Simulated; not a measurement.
**Effect of holes 7.0×10^21 cm⁻³ on SnS**

The reference is SnS (space group Pnma, No. 62; a = 10.912 Å, b = 3.953 Å, c = 4.112 Å).

Now apply this change: hole doping at 7.0×10^21 cm⁻³ (1.24 per cell), with a uniform compensating background at fixed cell and a 300 K Fermi–Dirac width.

Level of theory: PBEsol-D3(BJ)/PAW, no SOC. Settings: 5×12×11 k-points, 0.0259 eV Fermi–Dirac smearing.

```json
[
 {"quantity": "gap between the host's bands", "base": "0.30 eV", "changed": "zero", "shift": "–"},
 {"quantity": "largest internal atomic displacement", "base": "–", "changed": "0.955 Å", "shift": "–"}
]
```

Charged cell with a jellium background: band edges are those of the host's band count, energies are not comparable with the neutral cell, and many-body gap narrowing is missing. With the holes, the atoms relax from the Pnma structure to a more symmetric one (Immm, No. 71) in the same fixed cell, and the zero gap is that of this new structure. No phonon test of stability was made. All final runs are without spin polarisation.
